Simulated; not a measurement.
## ZnS: response to strain

Take ZnS in the wurtzite structure (space group P6_3mc, No. 186; a = 3.806 Å, c = 6.245 Å) as the base. Axes: x lies along a and z along c of the hexagonal cell.

Strains are applied to the cell and any free atomic positions relax; under biaxial strain the out-of-plane vector relaxes too.

Levels (PAW): r2SCAN (500 eV, no spin-orbit coupling); HSE06 (420 eV, no spin-orbit coupling).

Band gaps by level, all at the geometries relaxed with r2SCAN:

```json
[
 {"case": "base", "r2SCAN": "2.78 eV", "HSE06": "3.44 eV"},
 {"case": "biaxial strain +2.28 %, plane normal [001]", "r2SCAN": "2.63 eV", "HSE06": "3.28 eV"},
 {"case": "isotropic strain −2.71 %", "r2SCAN": "3.18 eV", "HSE06": "3.85 eV"},
 {"case": "isotropic strain −2.62 %", "r2SCAN": "3.16 eV", "HSE06": "3.83 eV"},
 {"case": "isotropic strain −1.24 %", "r2SCAN": "2.96 eV", "HSE06": "3.62 eV"},
 {"case": "tensor shear ε_yz = −0.98 %", "r2SCAN": "2.76 eV", "HSE06": "3.42 eV"}
]
```

Single points use the geometry relaxed with r2SCAN. Whether these cells are dynamically stable was not tested.
